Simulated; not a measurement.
```
CELL_PARAMETERS angstrom
      0.00000     2.75513     2.75513
      2.75513     0.00000     2.75513
      2.75513     2.75513     0.00000
ATOMIC_POSITIONS crystal
  Si 0.00000 0.00000 0.00000
  Si 0.25000 0.25000 0.25000
```

Computed with r2SCAN with spin-orbit coupling, rigid bands (plane waves, PAW). Condition of this run: hydrostatic pressure of -3.6 GPa (compression positive) (the target of the relaxation). How the cell was made: cell and atoms relaxed with PBEsol, then loaded as said.

Problem. What conductivity effective mass do dilute holes have at 300 K?

Solution. 0.35 mₑ.

Problem. What conductivity effective mass do dilute electrons have at 300 K?

Solution. 0.28 mₑ.

Problem. And the band gap?

Solution. 0.82 eV at this level; semilocal functionals usually fall short of the measured gap.

Rigid bands, one relaxation time for all states, no polarons. Geometry: cell and atoms relaxed with PBEsol.
